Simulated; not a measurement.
Input and output of a self-consistent single point for La2Sn3Pb3 (Pmmm, 8 atoms in the cell) (unnamed code)

Computed with PBEsol, PAW files made with PBE (plane waves; the unnamed code).

The input file:

Unnamed-code input:
```yaml
crystal:
  lattice:
    - [4.98384400, 0.00000000, 0.00000000]
    - [0.00000000, 4.99417700, 0.00000000]
    - [0.00000000, 0.00000000, 9.96219000]
  atoms:
    - { symbol: La, position_ang: [0.00000000, 0.00000000, 2.43914260] }
    - { symbol: La, position_ang: [0.00000000, 0.00000000, 7.52304740] }
    - { symbol: Sn, position_ang: [0.00000000, 2.49708850, 0.00000000] }
    - { symbol: Sn, position_ang: [2.49192200, 0.00000000, 4.98109500] }
    - { symbol: Sn, position_ang: [2.49192200, 0.00000000, 0.00000000] }
    - { symbol: Pb, position_ang: [2.49192200, 2.49708850, 2.46793333] }
    - { symbol: Pb, position_ang: [2.49192200, 2.49708850, 7.49425667] }
    - { symbol: Pb, position_ang: [0.00000000, 2.49708850, 4.98109500] }
kpoints:
  mp_grid: { grid: [5, 5, 3] }
hamiltonian:
  xc: pbesol
  pseudopotentials: { paw: { folder: ./paw }, kind: paw }
scf:
  occupations: { method: cold, width: 0.0037 Ry }
output:
  forces: true
  eigenvalues: true
  stress: true
```

Log, with long lists cut:

```
WARN basis.ecutwfc = 420 eV, the default
WARN dft: RAYON_NUM_THREADS=1 ignored (pool sized by the plan → 1); use --threads N
Pseudopotentials: kind: paw
Pseudopotential: La, paw, valence charge 11
Pseudopotential: Sn, paw, valence charge 14
Pseudopotential: Pb, paw, valence charge 14
Crystal: 8 atoms, lattice volume = 247.961 Å³
Basis set: ecut = 420 eV, 4885 PW (Γ), exchange–correlation on 72×72×144 points (8 copies of the dense FFT grid, shifted against one another)
Bands: 64, of which v1, the nominal top of the filled ones, is band 53 counted from 1 (52 counted from 0)
Symmetry: 8 space group operations
Space group: Pmmm (ITA 47), of the structure as read, at distance tolerance 6.3e-5 Å
k-points: 18 of 75
PAW frozen core: La, regenerated for the run's functional, and the local potential with it
PAW frozen core: Sn, regenerated for the run's functional, and the local potential with it
PAW frozen core: Pb, regenerated for the run's functional, and the local potential with it
Initial density: superposition of atomic densities (chi_scale 0.1, normalization cell, long waves kept (reshape's long-wave potential 0.19 eV rms))
Initial wavefunctions: pseudopotential atomic-orbital guess
Eigensolver: davidson
Functional: x = pbesol(κ = 0.804, μ = 0.12345679012345678), c = pbesol(β = 0.046)
SCF iter   1: F=—  HF=-65456.967784 eV  |F-HF|=—  |Δ(HF+E_count)|=         —  Δρ=1.30e-1  dr2=1.05e2  ethr=3.10e-3  ⟨swp⟩=6.1  Hψ=4389  notcnv=0
all-band conjugate gradients solve this SCF's bands
preconditioner: auto → Kerker (q_TF=auto, 2.368 Å⁻¹)
SCF iter   2: F=—  HF=-65450.610349 eV  |F-HF|=—  |Δ(HF+E_count)|=    6.36e0  S|Δr|=    0.00e0  Δρ=3.46e-2  dr2=1.59e1  ethr=3.10e-3  ⟨swp⟩=4.5  Hψ=2446  notcnv=0
SCF iter   3: F=—  HF=-65448.765012 eV  |F-HF|=—  |Δ(HF+E_count)|=    1.85e0  S|Δr|=    0.00e0  Δρ=2.60e-2  dr2=5.50e0  ethr=3.10e-3  ⟨swp⟩=4.8  Hψ=2190  notcnv=0  defer=39
SCF iter   4: F=—  HF=-65448.105440 eV  |F-HF|=—  |Δ(HF+E_count)|=   6.60e-1  S|Δr|=    0.00e0  Δρ=1.55e-2  dr2=9.46e-1  ethr=3.10e-3  ⟨swp⟩=5.4  Hψ=2110  notcnv=0  defer=47
SCF iter   5: F=—  HF=-65448.004388 eV  |F-HF|=—  |Δ(HF+E_count)|=   1.01e-1  S|Δr|=    0.00e0  Δρ=7.42e-3  dr2=1.59e-1  ethr=8.93e-4  ⟨swp⟩=6.2  Hψ=1937  notcnv=0  defer=94
SCF iter   6: F=—  HF=-65447.974448 eV  |F-HF|=—  |Δ(HF+E_count)|=   2.99e-2  S|Δr|=    0.00e0  Δρ=3.91e-3  dr2=5.24e-2  ethr=1.50e-4  ⟨swp⟩=5.6  Hψ=1557  notcnv=0  defer=103
SCF iter   7: F=—  HF=-65447.964400 eV  |F-HF|=—  |Δ(HF+E_count)|=   1.00e-2  S|Δr|=    0.00e0  Δρ=2.22e-3  dr2=1.82e-2  ethr=4.94e-5  ⟨swp⟩=5.2  Hψ=1544  notcnv=0  defer=104
SCF iter   8: F=—  HF=-65447.961014 eV  |F-HF|=—  |Δ(HF+E_count)|=   3.39e-3  S|Δr|=    0.00e0  Δρ=1.32e-3  dr2=6.00e-3  ethr=1.72e-5  ⟨swp⟩=4.2  Hψ=1377  notcnv=0  defer=105
SCF iter   9: F=—  HF=-65447.959478 eV  |F-HF|=—  |Δ(HF+E_count)|=   1.54e-3  S|Δr|=    0.00e0  Δρ=5.37e-4  dr2=9.09e-4  ethr=5.66e-6  ⟨swp⟩=3.4  Hψ=2221  notcnv=0  defer=105
SCF iter  10: F=—  HF=-65447.959190 eV  |F-HF|=—  |Δ(HF+E_count)|=   2.88e-4  S|Δr|=    0.00e0  Δρ=3.25e-5  dr2=5.62e-6  ethr=8.58e-7  ⟨swp⟩=3.3  Hψ=2157  notcnv=0  defer=105
SCF iter  11: F=—  HF=-65447.959307 eV  |F-HF|=—  |Δ(HF+E_count)|=   1.16e-4  S|Δr|=    0.00e0  Δρ=1.82e-5  dr2=1.32e-6  ethr=5.30e-9  ⟨swp⟩=3.1  Hψ=2202  notcnv=0  defer=105
SCF iter  12: F=-65447.959306 eV  HF=-65447.959306 eV  |F-HF|=3.31e-8  |Δ(HF+E_count)|=   3.58e-7  S|Δr|=    0.00e0  Δρ=3.94e-6  dr2=5.04e-8  ethr=9.43e-11  ⟨swp⟩=20.4  Hψ=8890  notcnv=0
SCF 1 converged in 12 iterations: F = -65447.959306 eV  dr2 = 5.04e-8
SCF converged after 12 iterations
Stability not checked (fill_not_monotonic)
Free energy (F): -65447.959306 eV
Harris-Foulkes:  -65447.959306 eV  (|F-HF|=3.31e-8)
Internal energy: -65447.960790 eV  (E = F + TS)
E sigma→0 (E₀):  -65447.959801 eV
Entropy (-TS):   0.001483 eV (0.185 meV/atom)
Fermi energy:    10.693363 eV
Step filling:    the computed levels leave a gap of 0.0337 eV = 0.7 smearing widths
--- Per-component energies (eV) ---
  E_band       = -454.365654
  E_kinetic    = 1749.129914
  E_local      = -6844.305957  (includes V_loc(G=0)·N_el)
  E_nonlocal   = 1542.069673
  E_hartree    = 2988.568932
  E_xc         = -1266.086915
  E_vxc        = -939.722198  (∫ρ·V_xc dr)
  E_paw        = -54278.945387  (= ΣΔE_a)
  E_vpaw       = -1938.676379  (= ΣTr[D̂ρ^β])
  E_aug_tail   = 0.000850  (compensation charges beyond the density's cutoff)
  E_ewald      = -9339.771002
  E_core_change = 1.379101  (= ΣΔE_core)
  E_smearing   = 0.001483  (= −TS)
  E_closure    = -0.000000  (closes the sum)
  Σ components = -65447.959306   (vs F -65447.959306, Δ=0.00e0)
--- Forces (eV/Å), atoms counted from 1 ---
  atom   1  La     0.00000000     0.00000000    -0.03021414
  atom   2  La    -0.00000000     0.00000000     0.03021414
  atom   3  Sn     0.00000000     0.00000000     0.00000000
  atom   4  Sn    -0.00000000     0.00000000     0.00000000
  atom   5  Sn     0.00000000     0.00000000     0.00000000
  atom   6  Pb     0.00000000     0.00000000     0.00463708
  atom   7  Pb    -0.00000000     0.00000000    -0.00463708
  atom   8  Pb    -0.00000000     0.00000000     0.00000000
  max |Σ_I F_I| component: 3.47e-18 eV/Å
--- Stress (GPa, compression-positive) ---
       -4.618675      -0.000000      -0.000000
       -0.000000      -4.754816      -0.000000
       -0.000000      -0.000000      -5.493147
  P = ⅓ Tr σ = -4.9555 GPa (-49.555 kbar)
  The stress holds the Pulay correction. Without it, at fixed plane waves, as pw.x and ABINIT print it: P = -4.9692 GPa
--- Band table (eV; the first three rows and the last of 18) ---
  k-point 0: bands = ["-22.3201", "-22.3178", "-10.5145", "-10.5010", "-10.4599", "-10.4537", "-10.4392", "-10.4327", "-10.4252", "-10.4174", "-10.4150", "-10.4144", "-10.4083", "-10.3868", "-10.3689", "-10.3684", "-10.3662", "-6.1765", "-6.1660", [...]
  k-point 1: bands = ["-22.3196", "-22.3183", "-10.5145", "-10.5009", "-10.4599", "-10.4537", "-10.4392", "-10.4326", "-10.4252", "-10.4173", "-10.4152", "-10.4142", "-10.4083", "-10.3870", "-10.3686", "-10.3684", "-10.3665", "-6.1827", "-6.1430", [...]
  k-point 2: bands = ["-22.3193", "-22.3171", "-10.5011", "-10.4947", "-10.4578", "-10.4511", "-10.4445", "-10.4316", "-10.4197", "-10.4195", "-10.4165", "-10.4154", "-10.4079", "-10.3867", "-10.3829", "-10.3736", "-10.3663", "-6.2241", "-6.1968", [...]
  k-point 17: bands = ["-22.3161", "-22.3152", "-10.4844", "-10.4755", "-10.4666", "-10.4521", "-10.4423", "-10.4420", "-10.4314", "-10.4297", "-10.4156", "-10.4092", "-10.4036", "-10.3867", "-10.3833", "-10.3750", "-10.3642", "-6.2224", "-6.2200", [...]
```

The run converged in 12 iterations. The cell is a metal at this level: the gap of 0.0337 eV in the log is only the spacing between levels on this coarse k-mesh, not a band gap.

The starting cell comes from a database of computed structures (which also holds hypothetical and non-ambient phases and stackings), without a prior relaxation at this level. Its lattice was rescaled by a random factor within 2.5 % of one. Spin-orbit coupling is off. With a pressure of about -5 GPa the cell is away from its equilibrium volume at this level. The unnamed code's pressure includes its estimate of the finite-basis (Pulay) stress.
